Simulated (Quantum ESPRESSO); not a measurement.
Worked example: zone-centre phonon calculation of ScAu (Pm-3m, 2 atoms in the cell) in Quantum ESPRESSO.

Method of the run: LDA (PZ), PSlibrary ultrasoft (LDA) pseudopotentials (plane waves; Quantum ESPRESSO).

```xyz
2
Lattice="3.3905 0.0000 0.0000 0.0000 3.3905 0.0000 0.0000 0.0000 3.3905" Properties=species:S:1:pos:R:3 pbc="T T T"
Sc     1.6952     1.6952     1.6952
Au     0.0000     0.0000     0.0000
```

Reference input (self-consistent single point, DFT, PBEsol, plane waves, PSlibrary ultrasoft (PBE) pseudopotentials): ecutwfc = 55 Ry; ecutrho = 495 Ry; occupations = smearing; smearing = fermi-dirac; degauss = 0.0073499 Ry; input_dft = pbesol; potentials = {Sc: Sc.pbe-spn-rrkjus_psl.1.0.0.UPF, Au: Au.pbe-n-rrkjus_psl.1.0.0.UPF}; K_POINTS = automatic 10 10 10 0 0 0; conv_thr = 1e-09 Ry; mixing_beta = 0.3. This run's input differs from it in these lines:

```diff
@@ -14,4 +14,4 @@
  ntyp = 2,
- ecutwfc = 55,
- ecutrho = 495,
+ ecutwfc = 38,
+ ecutrho = 342,
  occupations = 'smearing',
@@ -19,3 +19,2 @@
  degauss = 0.0073499,
- input_dft = 'pbesol',
 /
@@ -26,4 +25,4 @@
 ATOMIC_SPECIES
-Sc    44.9559  Sc.pbe-spn-rrkjus_psl.1.0.0.UPF
-Au   196.9666  Au.pbe-n-rrkjus_psl.1.0.0.UPF
+Sc    44.9559  Sc.pz-spn-rrkjus_psl.1.0.0.UPF
+Au   196.9666  Au.pz-n-rrkjus_psl.1.0.0.UPF
 ATOMIC_POSITIONS angstrom
```

Step 2 (ph.x):

```fortran
phonons at the zone centre
&inputph
 prefix = 'pwscf',
 outdir = './work',
 tr2_ph = 1.0d-14,
 fildyn = 'dyn.G',
/
0.0 0.0 0.0
```

Step 3 (dynmat.x):

```fortran
&input
 fildyn = 'dyn.G',
 asr = 'simple',
/
```

Output, abridged:

Output of step 1:

```
     Self-consistent Calculation

     iteration #  1     ecut=    38.00 Ry     beta= 0.30

---- Real-time Memory Report at c_bands before calling an iterative solver
           133 MiB given to the printing process from OS
            38 MiB allocation reported by mallinfo(arena+hblkhd)
------------------

     Threshold (ethr) on eigenvalues was too large:
     Diagonalizing with lowered threshold

---- Real-time Memory Report at c_bands before calling an iterative solver
           149 MiB given to the printing process from OS
            45 MiB allocation reported by mallinfo(arena+hblkhd)
------------------

   [... lines left out ...]

---- Real-time Memory Report at c_bands before calling an iterative solver
           153 MiB given to the printing process from OS
            48 MiB allocation reported by mallinfo(arena+hblkhd)
------------------

     total energy              =    -183.11351467 Ry
     estimated scf accuracy    <          1.0E-09 Ry

     iteration # 18     ecut=    38.00 Ry     beta= 0.30

---- Real-time Memory Report at c_bands before calling an iterative solver
           153 MiB given to the printing process from OS
            48 MiB allocation reported by mallinfo(arena+hblkhd)
------------------
     End of self-consistent calculation

     the Fermi energy is    13.0434 ev

!    total energy              =    -183.11351467 Ry
     estimated scf accuracy    <          1.2E-10 Ry
     smearing contrib. (-TS)   =      -0.00418290 Ry
     internal energy E=F+TS    =    -183.10933177 Ry

     convergence has been achieved in  18 iterations

     Forces acting on atoms (cartesian axes, Ry/au):

     atom    1 type  1   force =     0.00000000    0.00000000    0.00000000
     atom    2 type  2   force =     0.00000000    0.00000000    0.00000000

     Total force =     0.000000     Total SCF correction =     0.000000

          total   stress  (Ry/bohr**3)                   (kbar)     P=      -92.31
  -0.00062749   0.00000000   0.00000000          -92.31        0.00        0.00
   0.00000000  -0.00062749   0.00000000            0.00      -92.31        0.00
   0.00000000   0.00000000  -0.00062749            0.00        0.00      -92.31

   JOB DONE.
```

Output of step 2:

```
     Reading xml data from directory:

     ./work/pwscf.save/
     file Sc.pz-spn-rrkjus_psl.1.0.0.UPF: wavefunction(s)  3S 3P renormalized

     G-vector sticks info
     --------------------
     sticks:   dense  smooth     PW     G-vecs:    dense   smooth      PW
     Sum        1109     497    161                28113     8385    1551

     Reading collected, re-writing distributed wavefunctions in ./work/

     Number and degeneracy of irreps per q-point
       N         xq(1)         xq(2)         xq(3)   N irreps
       1   0.000000000   0.000000000   0.000000000       2
        3   3

     Calculation of q =    0.0000000   0.0000000   0.0000000

     phonons at the zone centre

     bravais-lattice index     =            1
   [... lines left out ...]
     Q(r) pseudized with 0 coefficients

     ./Au.pz-n-rrkjus_psl.1.0.0.UPF
     Pseudo is Ultrasoft + core correction, Zval = 11.0
     Using radial grid of 1279 points,  6 beta functions with:
     Q(r) pseudized with 0 coefficients

     Mode symmetry, O_h (m-3m)  point group:

     Atomic displacements:
     There are    2 irreducible representations

     Representation     1      3 modes -  To be done

     Representation     2      3 modes -  To be done

     Alpha used in Ewald sum =   2.8000
     Representation #   1 modes #   1   2   3

     Self-consistent Calculation

      iter #   1   av.it.:   8.4
      thresh= 1.000E-02 alpha_mix =  0.700 |ddv_scf|^2 =  1.230E-06

      iter #   2   av.it.:  16.9
      thresh= 1.109E-04 alpha_mix =  0.700 |ddv_scf|^2 =  2.768E-07

   [... 3 blocks of this kind left out ...]

      iter #   6   av.it.:  17.6
      thresh= 2.852E-08 alpha_mix =  0.700 |ddv_scf|^2 =  7.942E-16
     End of self-consistent calculation

     Convergence has been achieved

     Representation #   2 modes #   4   5   6

     Self-consistent Calculation

      iter #   1   av.it.:   9.6
      thresh= 1.000E-02 alpha_mix =  0.700 |ddv_scf|^2 =  2.072E-06

      iter #   2   av.it.:  17.0
      thresh= 1.440E-04 alpha_mix =  0.700 |ddv_scf|^2 =  4.313E-07

   [... 3 blocks of this kind left out ...]

      iter #   6   av.it.:  17.5
      thresh= 1.013E-07 alpha_mix =  0.700 |ddv_scf|^2 =  4.272E-15

     End of self-consistent calculation

     Convergence has been achieved

     Number of q in the star =    1
     List of q in the star:
          1   0.000000000   0.000000000   0.000000000

     Diagonalizing the dynamical matrix

     q = (    0.000000000   0.000000000   0.000000000 )

 **************************************************************************
   [... lines left out ...]
     freq (    3) =      -0.159420 [THz] =      -5.317682 [cm-1]
     freq (    4) =       3.770198 [THz] =     125.760271 [cm-1]
     freq (    5) =       3.770198 [THz] =     125.760271 [cm-1]
     freq (    6) =       3.770198 [THz] =     125.760271 [cm-1]
 **************************************************************************

     Mode symmetry, O_h (m-3m)  point group:

     freq (   1-   3) =         -5.3  [cm-1]   --> T_1u G_15  G_4- I
     freq (   4-   6) =        125.8  [cm-1]   --> T_1u G_15  G_4- I
   JOB DONE.
```

Output of step 3:

```
     diagonalizing the dynamical matrix ...

 q =      0.00000000     0.00000000     0.00000000
 **************************************************************************
     freq (    1) =      -0.000000 [THz] =      -0.000002 [cm-1]
 ( -0.609125   0.000000    -0.359119   0.000000     0.000000   0.000000   )
 ( -0.609125   0.000000    -0.359119   0.000000     0.000000   0.000000   )
     freq (    2) =      -0.000000 [THz] =      -0.000001 [cm-1]
 ( -0.359119   0.000000     0.609125  -0.000000     0.000000   0.000000   )
 ( -0.359119   0.000000     0.609125  -0.000000     0.000000   0.000000   )
     freq (    3) =       0.000000 [THz] =       0.000000 [cm-1]
 (  0.000000   0.000000     0.000000   0.000000    -0.707107   0.000000   )
 (  0.000000   0.000000     0.000000   0.000000    -0.707107   0.000000   )
     freq (    4) =       3.764961 [THz] =     125.585594 [cm-1]
 (  0.000000   0.000000     0.000000   0.000000     0.974928   0.000000   )
 (  0.000000   0.000000     0.000000   0.000000    -0.222519   0.000000   )
     freq (    5) =       3.764961
     Polarizability (A^3 units)
     multiply by 1.000000 for Clausius-Mossotti correction
         0.000000    0.000000    0.000000
         0.000000    0.000000    0.000000
         0.000000    0.000000    0.000000

     IR activities are in (D/A)^2/amu units

# mode   [cm-1]    [THz]      IR
    1     -0.00   -0.0000    0.0000
    2     -0.00   -0.0000    0.0000
    3      0.00    0.0000    0.0000
    4    125.59    3.7650    0.0000
    5    125.59    3.7650    0.0000
    6    125.59    3.7650    0.0000

   JOB DONE.
```

The self-consistent run converged in 18 iterations. The zeros under polarizability and IR activity are placeholders, not results: ph.x computed no dielectric tensor or effective charges here. By symmetry the optical T_1u modes are IR-active.

Summary of the result:
| Quantity | Value |
|---|---|
| Free energy E − TS | -2491.3863 eV |
| Fermi level (on the code's own zero) | 13.04 eV |
| Pressure | -9.23 GPa |
| Zone-centre frequencies (cm⁻¹; negative means imaginary) | 0, 0, 0, 126, 126, 126 |

The starting cell comes from a database of computed structures (which also holds hypothetical and non-ambient phases and stackings), without a prior relaxation at this level. With a pressure of about -9 GPa the cell is away from its equilibrium volume at this level.
